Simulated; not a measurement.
The parent structure is GaN in the zinc blende structure (space group F-43m, No. 216; a = 4.549 Å). Axes: x, y, z lie along the cube axes.

All numbers come from DFT with PBE, PAW potentials and a 420 eV plane-wave cutoff, scalar-relativistic without spin-orbit coupling, earlier PAW set.

For the base:

```
Quantity                        Result
-----------------------------  -------
Smallest direct gap            1.54 eV
Band gap                       1.54 eV
Shortest interatomic distance  1.970 Å
```

Perturbation: a free-standing slab of 2 layers (4 atoms, 2 a layer) is cut normal to [110], with 15 Å of vacuum and the in-plane cell held at bulk.

Question: What happens to the smallest direct gap, excess energy per area of both faces, band gap, gap character and shortest interatomic distance?

Answer: The smallest direct gap increases by 0.93 eV, from 1.54 eV to 2.47 eV; the excess energy per area of both faces (slab less bulk energy over the cell's area: twice a surface energy) is 2.59 J/m²; the band gap increases by 0.64 eV (1.54 eV → 2.18 eV); the gap character comes out as indirect, k = (0.100, 0.429, 0) in the run's primitive reciprocal basis → Γ; the shortest interatomic distance falls by 0.120 Å (1.970 Å → 1.850 Å).

The excess energy carries the mismatch between the slab's and the bulk's meshes. No phonon test of stability was made. This is not the structure that GaN has at room temperature and ambient pressure. Labels are those of the standard path for the cell's own space group.
